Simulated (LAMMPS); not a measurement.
Consider a melt made from CdSe (zinc blende), 216 atoms, at 1350 K and 0 GPa, brought to that temperature within a few picoseconds in molecular dynamics.

All values are model results, not measurements: classical MD, pair style bop, file CdTeSe.bop.table (LAMMPS).

```tsv
angle (°)	probability per degree, Se-Cd-Se	probability per degree, Cd-Se-Cd
37.50	0.0000	0.0000
40.50	0.0001	0.0000
43.50	0.0003	0.0000
46.50	0.0006	0.0000
49.50	0.0004	0.0000
52.50	0.0002	0.0000
55.50	0.0004	0.0004
58.50	0.0005	0.0008
61.50	0.0006	0.0022
64.50	0.0011	0.0040
67.50	0.0019	0.0055
70.50	0.0031	0.0078
73.50	0.0048	0.0104
76.50	0.0065	0.0114
79.50	0.0092	0.0139
82.50	0.0104	0.0139
85.50	0.0129	0.0149
88.50	0.0161	0.0144
91.50	0.0176	0.0172
94.50	0.0183	0.0152
97.50	0.0202	0.0141
100.5	0.0203	0.0158
103.5	0.0205	0.0162
106.5	0.0209	0.0156
109.5	0.0194	0.0158
112.5	0.0180	0.0142
115.5	0.0161	0.0134
118.5	0.0134	0.0116
121.5	0.0120	0.0102
124.5	0.0104	0.0082
127.5	0.0101	0.0086
130.5	0.0068	0.0072
133.5	0.0057	0.0063
136.5	0.0051	0.0054
139.5	0.0050	0.0048
142.5	0.0038	0.0041
145.5	0.0032	0.0043
148.5	0.0032	0.0035
151.5	0.0021	0.0037
154.5	0.0019	0.0042
157.5	0.0024	0.0030
160.5	0.0020	0.0026
163.5	0.0015	0.0023
166.5	0.0015	0.0024
169.5	0.0011	0.0017
172.5	0.0011	0.0011
175.5	0.0006	0.0008
178.5	0.0002	0.0002
```

Main features:
- state found: liquid
- most common Se-Cd-Se angle: in the 3° bin centred on 106.5° (mean of all 107°)
- Cd-Se-Cd angles: a broad, flat top from about 80° to 110° with no sharp maximum; the highest bin, at 91.5°, stands out only by noise (mean of all 106°)

Caution: enthalpy drifts during the constant-pressure average: a transition or slow ageing; fluctuation values are void. Caution: a run this short can hold a crystal over, or a liquid under, the potential's melting point.
